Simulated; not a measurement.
Consider a 24-atom cell of (Zr,Ti)O2 started in the polar orthorhombic (Pca2_1) structure, site fractions Zr 0.500, Ti 0.500, short-range order -0.50 among the nearest mixed sites of the first mixed sublattice (0 is random, a negative value favours unlike neighbours), space group Pna2_1 at the end, an ordered arrangement that its symmetry holds. Its start:

```yaml
crystal:
  lattice:
    - [5.24645, 0.00000, 0.00000]
    - [0.00000, 9.92235, 0.00000]
    - [0.00000, 0.00000, 4.99558]
  atoms:
    - { symbol: Ti, position: [0.52446, 0.36782, 0.26349] }
    - { symbol: Zr, position: [0.53279, 0.86714, 0.25596] }
    - { symbol: Zr, position: [0.96721, 0.36714, 0.75596] }
    - { symbol: Ti, position: [0.97554, 0.86782, 0.76349] }
    - { symbol: Ti, position: [0.47554, 0.13218, 0.76349] }
    - { symbol: Zr, position: [0.46721, 0.63286, 0.75596] }
    - { symbol: Zr, position: [0.03279, 0.13286, 0.25596] }
    - { symbol: Ti, position: [0.02446, 0.63218, 0.26349] }
    - { symbol: O, position: [0.86401, 0.47622, 0.12815] }
    - { symbol: O, position: [0.87952, 0.96117, 0.09904] }
    - { symbol: O, position: [0.62048, 0.46117, 0.59904] }
    - { symbol: O, position: [0.63599, 0.97622, 0.62815] }
    - { symbol: O, position: [0.13599, 0.02378, 0.62815] }
    - { symbol: O, position: [0.12048, 0.53883, 0.59904] }
    - { symbol: O, position: [0.37952, 0.03883, 0.09904] }
    - { symbol: O, position: [0.36401, 0.52378, 0.12815] }
    - { symbol: O, position: [0.29235, 0.26038, 0.51019] }
    - { symbol: O, position: [0.27412, 0.77124, 0.51116] }
    - { symbol: O, position: [0.22588, 0.27124, 0.01116] }
    - { symbol: O, position: [0.20765, 0.76038, 0.01019] }
    - { symbol: O, position: [0.70765, 0.23962, 0.01019] }
    - { symbol: O, position: [0.72588, 0.72876, 0.01116] }
    - { symbol: O, position: [0.77412, 0.22876, 0.51116] }
    - { symbol: O, position: [0.79235, 0.73962, 0.51019] }
```

Values marked by level come from PBE (plane waves to 420 eV, PAW); HSE06 (plane waves to 420 eV, PAW). Geometries and values that name no level are of the first. No spin–orbit coupling; the runs are not spin-polarised; PBE gaps are too small against experiment. Its k-point mesh 4×2×4, Fermi–Dirac width 0.01 eV. HSE06 ran on meshes of its own (3×2×3); its edges and gaps are taken over the mesh and over extra points off it, mostly where PBE has its edges.

Predict the alloy's volume, bond lengths and gap.


- volume per atom = 11.63 Å³
- O–Ti bonds (within 1.22 times the sum of covalent radii) = 2.015 Å on average, from 1.879 to 2.264 (24)
- O–Zr bonds (within 1.22 times the sum of covalent radii) = 2.110 Å on average, from 2.020 to 2.211 (24)
- check of the structure type = not passed: over a tenth of the atoms count other neighbours than the ideal type within 1.2 times their shortest bond (scaled by covalent radii), so no mixing enthalpy is given
- PBE gap over the mesh and listed points off it = 3.02 eV
- HSE06 gap (3×2×3 mesh) = 4.59 eV
